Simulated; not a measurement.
Reference: LaTe (Fm-3m), PBEsol, DFPT electron-phonon coupling, linearised Boltzmann equation (plane waves, PAW, scalar-relativistic); geometry: relaxed with this functional, without spin-orbit coupling.

```cif
data_La4Te4
_chemical_formula_sum 'La4 Te4'
_space_group_name_H-M_alt 'Fm-3m'
_space_group_IT_number 225
_space_group_name_Hall '-F 4 2 3'
_cell_length_a 6.38898
_cell_length_b 6.38898
_cell_length_c 6.38898
_cell_angle_alpha 90.000
_cell_angle_beta 90.000
_cell_angle_gamma 90.000
loop_
_atom_site_label
_atom_site_type_symbol
_atom_site_symmetry_multiplicity
_atom_site_Wyckoff_symbol
_atom_site_fract_x
_atom_site_fract_y
_atom_site_fract_z
_atom_site_occupancy
La1 La 4 a 0.00000 0.00000 0.00000 1
Te1 Te 4 b 0.50000 0.50000 0.50000 1
```
(The calculation used a cell of 2 atoms; values per cell refer to that cell.)

| Item | Value |
|---|---|
| resistivity at 300 K | 24 μΩ·cm |

**Question.** Swap Te for Se, keeping the structure type. How do these values move?

**Answer.** LaSe (Fm-3m): volume per atom 32.6 to 27.3 Å³; resistivity at 300 K falls (24 μΩ·cm to 17.9 μΩ·cm).

**Question.** Swap Te for S, keeping the structure type. How do these values move?

**Answer.** LaS (Fm-3m): volume per atom 32.6 to 24.5 Å³; resistivity at 300 K falls (24 μΩ·cm to 13.9 μΩ·cm).

**Question.** Swap Te for Sb, keeping the structure type. How do these values move?

**Answer.** LaSb (Fm-3m): volume per atom 32.6 to 33.6 Å³; resistivity at 300 K rises (24 μΩ·cm to 41 μΩ·cm).

Moves up to 15 % count as about the same. Metals; harmonic phonons alone scatter; means over directions. Halving the electron mesh moves these values by up to 11 %; q meshes are mostly untested. Some of the runs warned that the eigensolver left states short of its tolerance. Spin-orbit coupling is left out.

Formula and space group known from diffraction (Crystallography Open Database), not checked to be the room-temperature form: LaS (Fm-3m), LaSb (Fm-3m), LaSe (Fm-3m), LaTe (Fm-3m).
